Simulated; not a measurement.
Consider YN in the rock salt structure (space group Fm-3m, No. 225; a = 4.896 Å). Axes: x, y, z lie along the cube axes.

Calculations: r2SCAN/PAW, scalar-relativistic without spin-orbit coupling.

It is then changed as follows: an isotropic linear strain of −2.24 %, atoms relaxed at fixed cell.

**Question.** Predict the stress tensor and what it implies for the stiffness.

**Answer.** Stress of the strained cell less that of the base (GPa, compression positive):
```
  13.28    0.00    0.00
   0.00   13.28    0.00
   0.00    0.00   13.28
```

Then B = −ΔP/(ΔV/V₀) with ΔV/V₀ = -0.0657 gives secant stiffness values (nonlinear terms included at this strain): B ≈ 202 GPa.

As a check, the harmonic strain energy −½ V₀ Δσ:ε is 41 meV/atom; the computed energy rise is 38 meV/atom.

Stability against distortions was not tested.
